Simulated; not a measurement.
Start from Si in the diamond structure (space group Fd-3m, No. 227; a = 5.470 Å). Axes: x, y, z lie along the cube axes.

Method: PBE, PAW, 420 eV (scalar-relativistic without spin-orbit coupling).

Strains are applied to the cell and any free atomic positions relax.

One change was made to it. Results:

```tsv
quantity	base	after
valence-band top at Γ (three highest levels, from the VBM)	0.00, 0.00, 0.00 eV	0.00, -0.03, -0.03 eV
band gap	0.61 eV	0.55 eV
```

Task: Which change produced these results?
(A) uniaxial strain ε_zz = −2.00 %
(B) uniaxial strain ε_zz = −1.50 %
(C) uniaxial strain ε_zz = −3.00 %
(D) uniaxial strain ε_zz = −0.50 %
(E) uniaxial strain ε_zz = +0.50 %

Result: D, uniaxial strain ε_zz = −0.50 %. For comparison, the band gap in the other runs: uniaxial strain ε_zz = −1.50 % gives 0.43 eV; uniaxial strain ε_zz = +0.50 % gives 0.60 eV; uniaxial strain ε_zz = −3.00 % gives 0.24 eV; uniaxial strain ε_zz = −2.00 % gives 0.37 eV.

Stability against distortions was not tested. A zero or small gap of Si under uniaxial strain ε_zz = −3.00 % can be the functional's error rather than a property of the material.
